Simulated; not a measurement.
We consider CaCl₂ (P4₂/mnm, No. 136, 6 atoms in the cell; start mp-22904; a measured phase of this formula has another space group), described by r²SCAN (PAW).

Numerical settings: plane-wave cutoff 500 eV, 6×6×10 k mesh (along the axes of the cell as run), Fermi–Dirac smearing 0.05 eV, scalar-relativistic PAW data made under PBE.

Cell (relaxed at this level):

```cif
data_Ca2Cl4
_chemical_formula_sum 'Ca2 Cl4'
_space_group_name_H-M_alt 'P 1'
_space_group_IT_number 1
_cell_length_a 6.40245
_cell_length_b 6.40245
_cell_length_c 4.16686
_cell_angle_alpha 90.000
_cell_angle_beta 90.000
_cell_angle_gamma 90.000
loop_
_space_group_symop_operation_xyz
  'x, y, z'
loop_
_atom_site_label
_atom_site_type_symbol
_atom_site_fract_x
_atom_site_fract_y
_atom_site_fract_z
_atom_site_occupancy
Ca1 Ca 0.50000 0.50000 0.50000 1
Ca2 Ca 0.00000 0.00000 0.00000 1
Cl1 Cl 0.69706 0.69706 0.00000 1
Cl2 Cl 0.30294 0.30294 0.00000 1
Cl3 Cl 0.80294 0.19706 0.50000 1
Cl4 Cl 0.19706 0.80294 0.50000 1
```

Problem. Predict the band gap.

Solution. 
* **band gap**: 5.92 eV (on the SCF k mesh)

Note: the relaxation could not lower the start's symmetry, so the cell can be a saddle point above a distorted one.

Static lattice: no zero-point or thermal effects.

It cost roughly 70 core-seconds of CPU time.

A start named mp-… is a Materials Project structure, which need not be a measured phase.
